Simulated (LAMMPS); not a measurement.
Size series of Si (diamond structure), shape film, axis or normal [111]: energies at 0 K of the shapes as cut and relaxed, without annealing.

All values are model results, not measurements: classical MD, pair style tersoff/mod, file Si.tersoff.mod; code LAMMPS.

```json
[
 {"atoms": "384", "energy above bulk": "0.235 eV/atom"},
 {"atoms": "768", "energy above bulk": "0.118 eV/atom"},
 {"atoms": "1152", "energy above bulk": "0.078 eV/atom"}
]
```
